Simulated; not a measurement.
We consider MgO₂H₂ (P-3m1, No. 164), described by PBEsol (plane waves, PAW).

Numerical settings: plane-wave cutoff 520 eV, 12×12×8 k mesh (along the axes of the cell as run), Fermi–Dirac smearing 0.01 eV, scalar-relativistic PAW data made under PBE.

Computed at the level's own relaxed cell.

### Question
Give the computed pressure derivative B′ of the bulk modulus, volume per atom, lattice parameter a and band gap.

### Answer

- pressure derivative B′ of the bulk modulus = 8.7
- volume per atom = 7.87 Å³/atom
- lattice parameter a = 3.150 Å
- band gap = 4.37 eV (direct)

Note: the bulk modulus comes from volumes at which shape and atoms were relaxed.

Computing time: very roughly 3 core-minutes.

The program is a first-principles code.
